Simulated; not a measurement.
Results of r²SCAN (PAW) for antifluorite Rb2S.

Settings: plane-wave cutoff 500 eV, 10×10×10 k mesh, Fermi–Dirac smearing 0.05 eV, scalar-relativistic PAW data made under PBE.

Cell (relaxed at this level):

```xyz
3
Lattice="0.0000 3.8849 3.8849 3.8849 0.0000 3.8849 3.8849 3.8849 0.0000" Properties=species:S:1:pos:R:3 pbc="T T T"
Rb     1.9425     1.9425     1.9425
Rb     5.8274     5.8274     5.8274
S      0.0000     0.0000     0.0000
```

**Question.** Give the computed band gap.

**Answer.** 
* **band gap**: 2.36 eV (on the SCF k mesh)

Spin–orbit coupling is not included.

Computed values are for the static lattice.

Computing time: very roughly 40 core-seconds.
